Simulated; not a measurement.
L1₂ (Cu3Au-type) Cu₃Au was calculated with r²SCAN (PAW).

Settings: plane-wave cutoff 500 eV, 14×14×14 k mesh, Fermi–Dirac smearing 0.1 eV, no spin polarisation, scalar-relativistic PAW data made under PBE.

Computed at the level's own relaxed cell.

Problem. Give the computed equilibrium volume per atom and equilibrium lattice constant a.

Solution. 
* **equilibrium volume per atom**: 13.02 Å³/atom
* **equilibrium lattice constant a**: 3.735 Å

Measured, for comparison: equilibrium volume per atom 13.18 Å³/atom, lattice constant a 3.75 Å (temperature not stated, no zero-point or thermal correction; as tabulated in Nepal et al. (2019), arXiv:1905.09348). Computed (rounded) less measured: equilibrium volume per atom -1.2 %, lattice constant a -0.4 %. A static lattice is as a rule a little smaller and stiffer than an uncorrected measurement, which can account for part of this.

Spin–orbit coupling is not included; it can shift volumes and moduli of such heavy elements.

Cost on a shared machine: roughly 2.0 core-minutes.
